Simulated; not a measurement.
A structure of C 24R (hcchhchc) (a stacking that need not occur in nature) off equilibrium:

```xyz
48
Lattice="2.5255 0.0000 0.0000 -1.2627 2.1871 0.0000 0.0000 0.0000 49.4888" Properties=species:S:1:pos:R:3 pbc="T T T"
C      0.0000     0.0000     0.0000
C      0.0000     0.0000     1.5465
C      0.0000     2.9162     2.0620
C      0.0000     2.9162     3.6086
C      0.0000     1.4581     4.1241
C      0.0000     1.4581     5.6706
C      0.0000     0.0000     6.1861
C      0.0000     0.0000     7.7326
C      0.0000     1.4581     8.2481
C      0.0000     1.4581     9.7947
C      0.0000     0.0000    10.3102
C      0.0000     0.0000    11.8567
C      0.0000     2.9162    12.3722
C      0.0000     2.9162    13.9187
C      0.0000     0.0000    14.4342
C      0.0000     0.0000    15.9808
C      0.0000     1.4581    16.4963
C      0.0000     1.4581    18.0428
C      0.0000     0.0000    18.5583
C      0.0000     0.0000    20.1048
C      0.0000     2.9162    20.6203
C      0.0000     2.9162    22.1669
C      0.0000     1.4581    22.6824
C      0.0000     1.4581    24.2289
C      0.0000     2.9162    24.7444
C      0.0000     2.9162    26.2909
C      0.0000     1.4581    26.8064
C      0.0000     1.4581    28.3530
C      0.0000     0.0000    28.8685
C      0.0000     0.0000    30.4150
C      0.0000     1.4581    30.9305
C      0.0000     1.4581    32.4770
C      0.0000     2.9162    32.9926
C      0.0000     2.9162    34.5391
C      0.0000     1.4581    35.0546
C      0.0000     1.4581    36.6011
C      0.0000     0.0000    37.1166
C      0.0000     0.0000    38.6632
C      0.0000     2.9162    39.1787
C      0.0000     2.9162    40.7252
C      0.0000     0.0000    41.2407
C      0.0000     0.0000    42.7872
C      0.0000     2.9162    43.3027
C      0.0000     2.9162    44.8492
C      0.0000     1.4581    45.3648
C      0.0000     1.4581    46.9113
C      0.0000     2.9162    47.4268
C      0.0000     2.9162    48.9733
```

The numbers are results of PBE (plane waves to 420 eV, PAW), not measurements. Spin–orbit coupling is left out. Its k-point mesh 9×9×1, Fermi–Dirac width 0.01 eV.

Q: What forces act on the atoms (eV/Å, in the order given), and what is the pressure?

A: 
```csv
atom,Fx,Fy,Fz
C1,0.000,0.000,-0.320
C2,0.000,0.000,0.324
C3,0.000,0.000,0.311
C4,0.000,0.000,-0.024
C5,0.000,0.000,0.023
C6,0.000,0.000,-0.329
C7,0.000,0.000,-0.295
C8,0.000,0.000,0.000
C9,0.000,0.000,0.002
C10,0.000,0.000,0.288
C11,0.000,0.000,0.344
C12,0.000,0.000,-0.326
C13,0.000,0.000,-0.317
C14,0.000,0.000,0.317
C15,0.000,0.000,0.327
C16,0.000,0.000,-0.325
C17,0.000,0.000,-0.320
C18,0.000,0.000,0.324
C19,0.000,0.000,0.311
C20,0.000,0.000,-0.024
C21,0.000,0.000,0.023
C22,0.000,0.000,-0.329
C23,0.000,0.000,-0.295
C24,0.000,0.000,0.000
C25,0.000,0.000,0.002
C26,0.000,0.000,0.288
C27,0.000,0.000,0.344
C28,0.000,0.000,-0.326
C29,0.000,0.000,-0.317
C30,0.000,0.000,0.317
C31,0.000,0.000,0.327
C32,0.000,0.000,-0.325
C33,0.000,0.000,-0.320
C34,0.000,0.000,0.324
C35,0.000,0.000,0.311
C36,0.000,0.000,-0.024
C37,0.000,0.000,0.023
C38,0.000,0.000,-0.329
C39,0.000,0.000,-0.295
C40,0.000,0.000,0.000
C41,0.000,0.000,0.002
C42,0.000,0.000,0.288
C43,0.000,0.000,0.344
C44,0.000,0.000,-0.326
C45,0.000,0.000,-0.317
C46,0.000,0.000,0.317
C47,0.000,0.000,0.327
C48,0.000,0.000,-0.325
```

Pressure: 0.55 GPa.
